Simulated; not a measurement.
**SrTiO3 with two functionals, Y on a Sr site**

The parent structure is a 15-atom supercell of SrTiO₃ in the cubic perovskite structure (space group Pm-3m, No. 221; a = 3.936 Å) at its relaxed geometry.

(Cell as relaxed with PBE.)

Levels (PAW): PBE (420 eV, no spin-orbit coupling); PBEsol (420 eV, without spin-orbit coupling).

Each level relaxes its own structure.

Modification: one Sr atom is replaced by Y, atoms relaxed at fixed cell, starting from a slightly rattled geometry.

```csv
quantity,PBE,PBEsol
pressure,0.2 GPa,[?]
shift of the substituted atom off its lattice site,0.51 Å,[?]
largest displacement of a host atom from its site in the perfect cell,0.37 Å,[?]
```

Task: What does PBEsol give?

Result: 
- pressure, PBEsol: -0.3 GPa
- shift of the substituted atom off its lattice site, PBEsol: 0.48 Å
- largest displacement of a host atom from its site in the perfect cell, PBEsol: 0.37 Å

PBE's pressure lies 0.5 GPa above PBEsol's; the two agree on the largest displacement of a host atom from its site in the perfect cell. Neither level is exact; PBEsol is the comparison here, not a measurement.

Other magnetic orders, which the real material may have, were not ruled out. In so small a cell the defect repeats every few ångströms: this is an ordered compound, not a dilute defect. A case with no gap was solved on a k-mesh chosen for an insulator, which is coarse for it. Starting moments died away, wholly or in part, for Y on a Sr site; another magnetic solution may exist. No Hubbard U is applied, and correlation can decide whether such a compound is a metal. Spin-polarised in the final run: PBE Y on a Sr site and PBEsol Y on a Sr site; the other runs are not. Many cubic perovskites are stable only at high temperature; tilts and polar distortions were not tested.
